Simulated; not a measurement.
These are PBE (plane waves to 420 eV, PAW) values and carry that method's errors.

Electrostatic potential energy of an electron, averaged over planes parallel to the surface, in eV from the Fermi level, for the (110) surface of germanium, Si on all atoms bonded under the surface atoms, no caps (bottom of the slab: plain germanium without Si, H on every dangling bond, free to relax):

| z (Å) | V (eV) |
|---|---|
| 3.89 | 4.26 |
| 4.17 | 4.26 |
| 4.44 | 4.26 |
| 4.72 | 4.26 |
| 5.00 | 4.26 |
| 5.28 | 4.26 |
| 5.56 | 4.26 |
| 5.83 | 4.26 |
| 6.11 | 4.26 |
| 6.39 | 4.25 |
| 6.67 | 4.24 |
| 6.94 | 4.20 |
| 7.22 | 4.12 |
| 7.50 | 3.93 |
| 7.78 | 3.49 |
| 8.06 | 2.22 |
| 8.33 | 0.86 |
| 8.61 | 0.69 |
| 8.89 | -1.43 |
| 9.17 | -4.33 |
| 9.44 | -6.26 |
| 9.72 | -6.33 |
| 10.00 | -4.60 |
| 10.28 | -2.06 |
| 10.56 | -0.39 |
| 10.83 | -1.69 |
| 11.11 | -4.27 |
| 11.39 | -6.23 |
| 11.67 | -6.54 |
| 11.94 | -5.00 |
| 12.22 | -2.46 |
| 12.50 | -0.32 |
| 12.78 | -0.87 |
| 13.06 | -3.41 |
| 13.33 | -5.70 |
| 13.61 | -6.61 |
| 13.89 | -5.60 |
| 14.17 | -3.26 |
| 14.44 | -0.74 |
| 14.72 | -0.31 |
| 15.00 | -2.50 |
| 15.28 | -5.01 |
| 15.56 | -6.49 |
| 15.83 | -6.10 |
| 16.11 | -4.07 |
| 16.39 | -1.40 |
| 16.67 | 0.05 |
| 16.94 | -1.31 |
| 17.22 | -3.98 |
| 17.50 | -6.06 |
| 17.78 | -6.55 |
| 18.06 | -5.21 |
| 18.33 | -2.87 |
| 18.61 | -0.92 |
| 18.89 | -1.64 |
| 19.17 | -4.77 |
| 19.44 | -7.40 |
| 19.72 | -7.71 |
| 20.00 | -5.57 |
| 20.28 | -2.64 |
| 20.56 | -2.13 |
| 20.83 | -3.94 |
| 21.11 | -5.69 |
| 21.39 | -6.17 |
| 21.67 | -4.78 |
| 21.94 | -2.06 |
| 22.22 | 1.08 |
| 22.50 | 2.91 |
| 22.78 | 3.79 |
| 23.06 | 4.23 |
| 23.33 | 4.45 |
| 23.61 | 4.56 |
| 23.89 | 4.62 |
| 24.17 | 4.65 |
| 24.44 | 4.66 |
| 24.72 | 4.67 |
| 25.00 | 4.67 |
| 25.28 | 4.67 |
| 25.56 | 4.67 |
| 25.83 | 4.67 |

Model: 16-atom slab, 13.5 Å thick at the start with caps and adatoms (thin: gaps and levels are the slab's own), 7x5x1 mesh, Fermi-Dirac 0.025 eV, dipole correction, 2 atoms held, the rest relaxed; symmetry of the start imposed; no spin (no spin-polarised run to compare, though such a face may carry moments), no spin-orbit, no U. The slab shows no gap on its mesh. In PBE it is, or lies within 0.01 eV a 1x1 cell of, the lowest of the 2 structures of its composition computed so far; subsurface sites and larger cells were not tried.

The surface cell has an area of 23.46 Å². What dipole along the normal does the step between the two vacuum levels imply?

the top vacuum level lies 0.41 eV above the bottom one; p = −ε₀ A ΔV (ε₀ = 0.005526 e/(V·Å)) gives -0.05 e·Å a cell.
